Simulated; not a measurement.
## Pressure series in BeS

Base system: BeS in the zinc blende structure (space group F-43m, No. 216; a = 4.838 Å).

Cell and atoms are relaxed at each pressure.

The values are results of Kohn–Sham DFT with the PBEsol functional, run with PAW and 420 eV plane waves, spin-orbit coupling left out, not measurements.

| pressure (GPa) | band gap (eV) |
|---|---|
| -2 | 2.96 |
| -1 | 2.93 |
| 0 | 2.91 |
| 1.8 | 2.87 |
| 4.2 | ? |
| 9 | 2.71 |
| 18 | 2.54 |

Q: Fit E_g = E₀ + αP + βP² to the rows shown and predict the withheld row.

A: Least squares on the printed values gives E₀ = 2.91 eV, α = -23.7 meV/GPa, β = 0.18 meV/GPa² (largest residual 0.00 eV); this predicts 2.81 eV, and the run gives 2.81 eV, in agreement.

Load acts through the strain it causes; cell and atoms are relaxed under it. No phonon test of stability was made. No other phases were tried under pressure.
